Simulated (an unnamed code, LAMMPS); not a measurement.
**Σ29 (001) twist, annealed from start 2, in Al (fcc)**

Cell 15.39 × 15.39 × 32.50 Å, Al420, 420 atoms. Prepared with LAMMPS with Mendelev's EAM (Al_mm.eam.fs): 40 ps at 600 K, cooling over 40 ps and minimisation with the cell free along the normal, at the potential's lattice parameter; then scaled to the PBE one. 

These are PBE, support functions at accuracy medium on the grid of 420 eV (PAW; the unnamed code) values and carry that method's errors.

Basis: localised support functions (accuracy medium) on a full density matrix. k-points: zone centre alone; occupations: Fermi-Dirac, 0.10 eV; spin polarisation not allowed. Scalar-relativistic, no spin-orbit coupling.

```yaml
coordination (neighbours within 3.345 Å): 5.5 % 8-fold, 7.1 % 9-fold, 12.1 % 10-fold, 15.7 % 11-fold, 59.5 % 12-fold
Al-Al bonds, mean ± spread: 2.861 ± 0.070 Å
pressure: -0.74 GPa
cost_of_the_final_run: very roughly 30 core-minutes, 17 SCF iterations, 8 GiB
```
